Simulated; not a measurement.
**Pressure series in LaAs**

Take LaAs in the rock salt structure (space group Fm-3m, No. 225; a = 6.194 Å; a model cell) as the base.

Cell and atoms are relaxed at each pressure.

All numbers come from an electronic-structure code, PBE, PAW, cutoff 420 eV, no spin-orbit coupling.

Notes on the quantities. enthalpy: H = E + PV relative to the base's energy.

```
variant                enthalpy     density
----------------  -------------  ----------
base                          –  5.98 g/cm³
pressure −2 GPa   -0.38 eV/atom  5.78 g/cm³
pressure −1 GPa   -0.19 eV/atom  5.88 g/cm³
pressure 1.8 GPa  +0.33 eV/atom  6.13 g/cm³
pressure 4.2 GPa  +0.76 eV/atom  6.33 g/cm³
pressure 9 GPa    +1.57 eV/atom  6.67 g/cm³
pressure 18 GPa   +3.01 eV/atom  7.22 g/cm³
pressure 30 GPa   +4.78 eV/atom  7.82 g/cm³
pressure 45 GPa   +6.82 eV/atom  8.46 g/cm³
pressure 60 GPa   +8.72 eV/atom  9.02 g/cm³
```

Load acts through the strain it causes; cell and atoms are relaxed under it. No phonon test of stability was made. Competing high-pressure phases were not computed. The final runs are not spin-polarised.
